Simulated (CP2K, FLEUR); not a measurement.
A CP2K input for a self-consistent single point of AgGaSe2 (I-42d, 8 atoms in the cell) (DFT PBE, GPW, DZVP-MOLOPT-SR-GTH basis, GTH-PBE potentials (GTH_POTENTIALS)):

```
&GLOBAL
  PROJECT bulk
  RUN_TYPE ENERGY_FORCE
  PRINT_LEVEL LOW
&END GLOBAL
&FORCE_EVAL
  METHOD Quickstep
  STRESS_TENSOR ANALYTICAL
  &DFT
    BASIS_SET_FILE_NAME BASIS_MOLOPT
    POTENTIAL_FILE_NAME GTH_POTENTIALS
    &QS
      METHOD GPW
      EPS_DEFAULT 1E-10
    &END QS
    &MGRID
      CUTOFF 600
      REL_CUTOFF 50
      NGRIDS 5
    &END MGRID
    &SCF
      SCF_GUESS ATOMIC
      EPS_SCF 1E-6
      MAX_SCF 100
      ADDED_MOS 12
      &DIAGONALIZATION
        ALGORITHM STANDARD
      &END DIAGONALIZATION
      &MIXING
        METHOD BROYDEN_MIXING
        ALPHA 0.2
        NBUFFER 12
      &END MIXING
      &SMEAR ON
        METHOD FERMI_DIRAC
        ELECTRONIC_TEMPERATURE [K] 232.09
      &END SMEAR
    &END SCF
    &KPOINTS
      SCHEME MONKHORST-PACK 3 3 3
    &END KPOINTS
    &XC
      &XC_FUNCTIONAL PBE
      &END XC_FUNCTIONAL
    &END XC
    &PRINT
      &MO
        EIGENVALUES T
        OCCUPATION_NUMBERS T
        NDIGITS 8
        FILENAME mo
        &EACH
          QS_SCF 0
        &END EACH
        ADD_LAST NUMERIC
      &END MO
      &MULLIKEN OFF
      &END MULLIKEN
    &END PRINT
  &END DFT
  &SUBSYS
    &CELL
      ABC 6.65793000 6.65793029 6.65792936
      ALPHA_BETA_GAMMA 128.50493222 128.50493222 75.80847259
      PERIODIC XYZ
    &END CELL
    &COORD
      SCALED
      Ga       0.50000000     0.50000000     0.00000000
      Ga       0.25000000     0.75000000     0.50000000
      Ag       0.00000000     0.00000000     0.00000000
      Ag       0.75000000     0.25000000     0.50000000
      Se       0.87500000     0.83500000     0.46000000
      Se       0.16500000     0.62500000     0.04000000
      Se       0.37500000     0.41500000     0.54000000
      Se       0.58500000     0.12500000     0.96000000
    &END COORD
    &KIND Ga
      BASIS_SET DZVP-MOLOPT-SR-GTH-q13
      POTENTIAL GTH-PBE-q13
    &END KIND
    &KIND Ag
      BASIS_SET DZVP-MOLOPT-SR-GTH-q11
      POTENTIAL GTH-PBE-q11
    &END KIND
    &KIND Se
      BASIS_SET DZVP-MOLOPT-SR-GTH-q6
      POTENTIAL GTH-PBE-q6
    &END KIND
  &END SUBSYS
  &PRINT
    &FORCES ON
    &END FORCES
    &STRESS_TENSOR ON
    &END STRESS_TENSOR
  &END PRINT
&END FORCE_EVAL
```

Q: Write the same calculation as an input for FLEUR.

A: This is the input that was run; spellings and numerical settings could be chosen otherwise.

Input of the input generator:

```
AgGaSe2 FLAPW
&input film=f /
-2.8922480000 2.8922480000 5.2533640000
2.8922480000 -2.8922480000 5.2533640000
2.8922480000 2.8922480000 -5.2533640000
1.8897261246
1.0 1.0 1.0

8
31 0.5000000000 0.5000000000 0.0000000000
31 0.2500000000 0.7500000000 0.5000000000
47 -0.0000000000 -0.0000000000 0.0000000000
47 0.7500000000 0.2500000000 0.5000000000
34 0.8750000000 0.8350000000 0.4600000000
34 0.1650000000 0.6250000000 0.0400000000
34 0.3750000000 0.4150000000 0.5400000000
34 0.5850000000 0.1250000000 0.9600000000

&comp jspins=1 /
&kpt div1=3 div2=3 div3=3 /
&end /
```

```xml
<?xml version="1.0" encoding="UTF-8" standalone="no"?>
<fleurInput fleurInputVersion="0.39">
   <comment>
      AgGaSe2 FLAPW                                                                                       
   </comment>
   <calculationSetup>
      <cutoffs Kmax="3.9" Gmax="13.7" GmaxXC="13.7" numbands="0"/>
      <scfLoop itmax="100" minDistance="0.00001" maxIterBroyd="99" imix="Anderson" alpha="0.05" precondParam="0.0" spinf="2.0"/>
      <coreElectrons ctail="T" frcor="F" kcrel="0" coretail_lmax="0"/>
      <xcFunctional name="pbe" relativisticCorrections="F"/>
      <magnetism jspins="1"/>
      <soc l_soc="F" theta="0.0" phi="0.0" spav="F"/>
      <expertModes spex="0" secvar="F"/>
      <geometryOptimization l_f="T" forcealpha="1.0" forcemix="BFGS" epsdisp="0.00001" epsforce="0.00001"/>
      <ldaU l_linMix="F" mixParam="0.05" spinf="1.0"/>
   </calculationSetup>
   <cell>
      <bzIntegration valenceElectrons="124.0" mode="hist" fermiSmearingEnergy="0.00073499">
         <kPointListSelection listName="default-1"/>
         <!-- k-points included here -->
         <xi:include xmlns:xi="http://www.w3.org/2001/XInclude" href="kpts.xml"> </xi:include>
      </bzIntegration>
      <!-- symmetry operations included here -->
      <xi:include xmlns:xi="http://www.w3.org/2001/XInclude" href="sym.xml"> </xi:include>
      <bulkLattice scale="1.0">
         <bravaisMatrix>
            <row-1>   -5.4655566044221002     5.4655566044221002     9.9274191928331543</row-1>
            <row-2>    5.4655566044221002    -5.4655566044221002     9.9274191928331543</row-2>
            <row-3>    5.4655566044221002     5.4655566044221002    -9.9274191928331543</row-3>
         </bravaisMatrix>
      </bulkLattice>
   </cell>
   <atomSpecies>
      <species name="Gallium (Ga)" element="Ga" atomicNumber="31">
         <mtSphere radius="2.07" gridPoints="715" logIncrement="0.017"/>
         <atomicCutoffs lmax="8" lnonsphr="6"/>
         <electronConfig flipSpins="F">
            <coreConfig>(1s1/2) (2s1/2) (2p1/2) (2p3/2) (3s1/2) (3p1/2) (3p3/2)</coreConfig>
            <valenceConfig>(4s1/2) (3d3/2) (3d5/2) (4p1/2) (4p3/2)</valenceConfig>
            <stateOccupation state="(4p1/2)" spinUp="0.1666666666667" spinDown="0.1666666666667"/>
            <stateOccupation state="(4p3/2)" spinUp="0.3333333333333" spinDown="0.3333333333333"/>
         </electronConfig>
         <energyParameters s="4" p="4" d="3" f="4"/>
         <lo type="HELO" l="2" n="4" eDeriv="0"/>
      </species>
      <species name="Silver (Ag)" element="Ag" atomicNumber="47">
         <mtSphere radius="2.57" gridPoints="885" logIncrement="0.015"/>
         <atomicCutoffs lmax="10" lnonsphr="8"/>
         <electronConfig flipSpins="F">
            <coreConfig>(1s1/2) (2s1/2) (2p1/2) (2p3/2) (3s1/2) (3p1/2) (3p3/2) (4s1/2) (3d3/2) (3d5/2)</coreConfig>
            <valenceConfig>(4p1/2) (4p3/2) (5s1/2) (4d3/2) (4d5/2)</valenceConfig>
            <stateOccupation state="(5s1/2)" spinUp="0.5" spinDown="0.5"/>
         </electronConfig>
         <energyParameters s="5" p="5" d="4" f="4"/>
         <lo type="SCLO" l="1" n="4" eDeriv="0"/>
         <lo type="HELO" l="2" n="5" eDeriv="0"/>
      </species>
      <species name="Selenium (Se)" element="Se" atomicNumber="34">
         <mtSphere radius="2.07" gridPoints="715" logIncrement="0.017"/>
         <atomicCutoffs lmax="8" lnonsphr="6"/>
         <electronConfig flipSpins="F">
            <coreConfig>(1s1/2) (2s1/2) (2p1/2) (2p3/2) (3s1/2) (3p1/2) (3p3/2)</coreConfig>
            <valenceConfig>(4s1/2) (3d3/2) (3d5/2) (4p1/2) (4p3/2)</valenceConfig>
            <stateOccupation state="(4p1/2)" spinUp="0.6666666666667" spinDown="0.6666666666667"/>
            <stateOccupation state="(4p3/2)" spinUp="1.3333333333333" spinDown="1.3333333333333"/>
         </electronConfig>
         <energyParameters s="4" p="4" d="3" f="4"/>
         <lo type="HELO" l="2" n="4" eDeriv="0"/>
      </species>
   </atomSpecies>
   <atomGroups>
      <atomGroup species="Gallium (Ga)">
         <relPos label="                   1">1.000/2.000 1.000/2.000 .0000000000</relPos>
         <relPos label="                   2">1.000/4.000 -1.000/4.000 1.000/2.000</relPos>
         <force calculate="T" relaxXYZ="TTT"/>
      </atomGroup>
      <atomGroup species="Silver (Ag)">
         <relPos label="                   3">.0000000000 .0000000000 .0000000000</relPos>
         <relPos label="                   4">-1.000/4.000 1.000/4.000 1.000/2.000</relPos>
         <force calculate="T" relaxXYZ="TTT"/>
      </atomGroup>
      <atomGroup species="Selenium (Se)">
         <relPos label="                   5">-1.000/8.000 -.1650000000 .4600000000</relPos>
         <relPos label="                   6">.1650000000 -3.000/8.000 1.000/25.000</relPos>
         <relPos label="                   7">3.000/8.000 .4150000000 -.4600000000</relPos>
         <relPos label="                   8">-.4150000000 1.000/8.000 -1.000/25.000</relPos>
         <force calculate="T" relaxXYZ="TTT"/>
      </atomGroup>
   </atomGroups>
   <output dos="F" band="F" slice="F">
      <checks vchk="F" cdinf="F"/>
      <bandDOS minEnergy="-.5*Htr" maxEnergy="0.5*Htr" sigma="0.015" storeEVData="T"/>
      <vacuumDOS vacdos="F" integ="F" star="F" nstars="0" locx1="0.0" locy1="0.0" locx2="0.0" locy2="0.0" nstm="0" tworkf="0.0"/>
      <unfoldingBand unfoldBand="F" supercellX="1" supercellY="1" supercellZ="1"/>
      <plotting iplot="0" polar="F">
         <plot TwoD="T" vec1="  1.0  0.0  0.0" vec2="  0.0  1.0  0.0" vec3="  0.0  0.0  1.0" zero="  0.0  0.0  0.0" file="plot"/>
      </plotting>
      <chargeDensitySlicing numkpt="0" minEigenval="0.0" maxEigenval="0.0" nnne="0" pallst="F"/>
      <specialOutput eonly="F"/>
      <magneticCircularDichroism mcd="F" energyLo="-10.0" energyUp="0.0"/>
   </output>
  <!-- We include the file relax.xml here to enable relaxations (see documentation) -->
  <xi:include xmlns:xi="http://www.w3.org/2001/XInclude" href="relax.xml"> <xi:fallback/> </xi:include>
</fleurInput>
```

Basis settings and potentials, where a program has them, do not carry over. This input uses DFT, PBE, all-electron FLAPW (FLEUR), scalar-relativistic valence.

The starting cell has typed, rounded lattice constants, without a prior relaxation at this level. Its lattice was rescaled by a random factor within 2.5 % of one. For this run, on top of that: lattice scaled by 0.98.
